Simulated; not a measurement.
**VN under a change: uniaxial strain ε_xx = −3.69 %**

The reference is VN in the rock salt structure (space group Fm-3m, No. 225; a = 4.103 Å; weakly magnetic (sensitive to the mesh)). Axes: x, y, z lie along the cube axes.

The change: the cell is compressed by 3.69 % along x with no lateral relaxation; the atoms relax in the strained cell.

The values are results of r2SCAN, no spin-orbit coupling, not measurements. k-mesh 19×19×19 (Γ-centred); smearing 0.05 eV (Fermi–Dirac).

```tsv
quantity	base	changed	shift
volume per atom	8.63 Å³	8.31 Å³	-0.32 Å³
space group	Fm-3m (No. 225)	I4/mmm (No. 139)	–
shortest interatomic distance	2.051 Å	1.976 Å	-0.0757 Å
energy relative to the base (free energy F)	0 meV/atom	+27 meV/atom	+27 meV/atom
pressure (mean of the normal stresses, compression positive)	0.0 GPa	14.0 GPa	+14.0 GPa
band gap	zero	zero	–
magnetic state	weakly magnetic (sensitive to the mesh)	non-magnetic	–
largest site moment	0.30 μB	0.00 μB	-0.30 μB
stress (xx, yy, zz, yz, xz, xy; compression positive) (rough)	–	(29.5, 6.2, 6.2, 0.0, 0.0, 0.0) GPa	–
```

Final structure:

```
CELL_PARAMETERS angstrom
      0.00000     2.05144     2.05144
      1.97574     0.00000     2.05144
      1.97574     2.05144     0.00000
ATOMIC_POSITIONS crystal
  N  0.00000 0.00000 0.00000
  V  0.50000 0.50000 0.50000
```

Other magnetic orders, which the real material may have, were not ruled out. Without a gap, meshes like the base's 19×19×19 leave anisotropic stresses uncertain by several tenths of a GPa, and small strain energies with them. Stability against distortions was not tested. Starting moments died away, wholly or in part, for uniaxial strain ε_xx = −3.69 % and the base; another magnetic solution may exist.
